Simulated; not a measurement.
**Response to strain in Cu3SbS4**

Start from Cu3SbS4 (space group I-42m, No. 121).

```yaml
crystal:
  lattice:
    - [-2.66991, 2.66991, 5.31753]
    - [2.66991, -2.66991, 5.31753]
    - [2.66991, 2.66991, -5.31753]
  atoms:
    - { symbol: S, position: [0.59913, 0.59913, 0.46589] }
    - { symbol: S, position: [0.40087, 0.86676, 0.00000] }
    - { symbol: S, position: [0.13324, 0.13324, 0.53411] }
    - { symbol: S, position: [0.86676, 0.40087, 0.00000] }
    - { symbol: Sb, position: [0.00000, 0.00000, 0.00000] }
    - { symbol: Cu, position: [0.25000, 0.75000, 0.50000] }
    - { symbol: Cu, position: [0.75000, 0.25000, 0.50000] }
    - { symbol: Cu, position: [0.50000, 0.50000, 0.00000] }
```

Strains are applied to the cell and any free atomic positions relax.

Computed with plane-wave PAW DFT at the PBEsol level (unnamed code 420 eV), without spin-orbit coupling.

Notes on the quantities. pressure: mean of the normal stresses, compression positive.

| isotropic strain (%) | pressure (GPa) |
|---|---|
| -3 | 9.2 |
| -2.25 | ? |
| -1.5 | 4.1 |
| -0.75 | 1.9 |
| 0 | 0.0 |

Question: Fit P = P₀ − Bδ + Cδ² with δ = (1 + ε)³ − 1 to the rows shown and predict the withheld row.

Answer: Least squares on the printed values gives P₀ = 0.0 GPa, B = 79.0 GPa (at held cell shape), C = 303 GPa (largest residual 0.0 GPa); this predicts 6.5 GPa, and the run gives 6.5 GPa, in agreement.

Stability against distortions was not tested. The final runs are not spin-polarised.
